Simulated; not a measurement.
The starting structures come from a database of crystals and need not be the phases stable at ambient conditions.

 Where the default PAW files enter, the runs use the earlier of the program's two default sets.

Input:

```xyz
20
Lattice="5.6851 0.0000 0.0000 0.0000 5.8035 0.0000 0.0000 0.0000 8.1023" Properties=species:S:1:pos:R:3 pbc="T T T"
La     5.6199     0.2590     2.0256
La     0.0652     5.5446     6.0767
La     2.7774     2.6428     6.0767
La     2.9077     3.1607     2.0256
Sc     0.0000     2.9018     0.0000
Sc     2.8425     0.0000     0.0000
Sc     2.8425     0.0000     4.0511
Sc     0.0000     2.9018     4.0511
O      0.5715     2.7058     2.0256
O      5.1136     3.0978     6.0767
O      3.4140     0.1960     6.0767
O      2.2711     5.6075     2.0256
O      1.6849     4.0841     7.6686
O      4.0001     1.7195     0.4336
O      4.5275     4.6212     0.4336
O      1.1576     1.1823     7.6686
O      1.1576     1.1823     4.4848
O      4.5275     4.6212     3.6175
O      4.0001     1.7195     3.6175
O      1.6849     4.0841     4.4848
```

Space group of this cell: Pnma. The cell is taken as given; by PBEsol its mean pressure is -3.7 GPa.

All values below come from PBEsol (plane waves, PAW).

The current runs along the normal of the first two printed vectors; no spin-orbit coupling. Scaled by the factor s: all lengths (ions clamped). Meshes 6×6×4 and 6×6 across the current in all rows.

| s | mean pressure (GPa) | band gap (eV) |
|---|---|---|
| 0.98 | 7.1 | ? |
| 1.00 | -3.7 | 3.89 |
| 1.02 | -11.8 | 3.76 |

Q: Take the slope of the band gap against ln s from the two given rows, extrapolate to s = 0.98, and say what the run there gives.

A: Slope = (3.76 − 3.89) / ln 1.02 = -6.56 eV. The line gives 3.89 + (-6.56) × ln 0.98 = 4.02 eV. The run gives 4.01 eV, slightly under the line; the miss is too close to the rounding of the gaps to be given as a percentage.
